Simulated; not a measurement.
Consider Li$_{2}$S in the anti-fluorite structure (space group Fm-3m, No. 225; a = 5.706 Å). Axes: x, y, z lie along the cube axes.

All numbers come from PBE, no spin-orbit coupling.

Strains are applied to the cell and any free atomic positions relax.

One change was made to it. Results:

| quantity | base | after |
|---|---|---|
| smallest direct gap | 4.25 eV | 4.32 eV |
| pressure (mean of the normal stresses, compression positive) | 0.00 GPa | 1.08 GPa |
| valence-band top at Γ (three highest levels, from the VBM) | 0.00, 0.00, 0.00 eV | 0.00, -0.08, -0.08 eV |

**Question.** What was done to the base?
A. uniaxial strain ε_zz = +1.50 %
B. uniaxial strain ε_zz = −2.50 %
C. uniaxial strain ε_zz = −0.50 %

**Answer.** B, uniaxial strain ε_zz = −2.50 %. For comparison, the valence-band top at Γ in the other runs: uniaxial strain ε_zz = +1.50 % gives 0.00, 0.00, -0.05 eV; uniaxial strain ε_zz = −0.50 % gives 0.00, -0.02, -0.02 eV.

No phonon test of stability was made.
